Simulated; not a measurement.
Base system: P in the black-P type structure (space group Cmce, No. 64; a = 3.3499 Å, b = 9.8982 Å, c = 3.8267 Å).

All numbers come from Kohn–Sham DFT with the PBEsol-D3(BJ) functional, run with PAW and 420 eV plane waves, no spin-orbit coupling.

One change was made to it. Results:

```json
[
 {"quantity": "shortest interatomic distance", "base": "2.234 Å", "after": "2.217 Å"},
 {"quantity": "density", "base": "3.24 g/cm³", "after": "3.74 g/cm³"},
 {"quantity": "band gap", "base": "zero", "after": "zero"}
]
```

### Question
Which change produced these results?
A. P = 60 GPa
B. P = −1 GPa
C. P = 9 GPa
D. P = −2 GPa

### Answer
C, P = 9 GPa. For comparison, the shortest interatomic distance in the other runs: P = 60 GPa gives 2.137 Å, in a cell that has left the black-P structure for the more symmetric Fmmm (No. 69); P = −1 GPa gives 2.233 Å; P = −2 GPa gives 2.229 Å.

The relaxations could gain symmetry but not lose it; stability was not tested. The cell may lie outside the range where this phase exists.
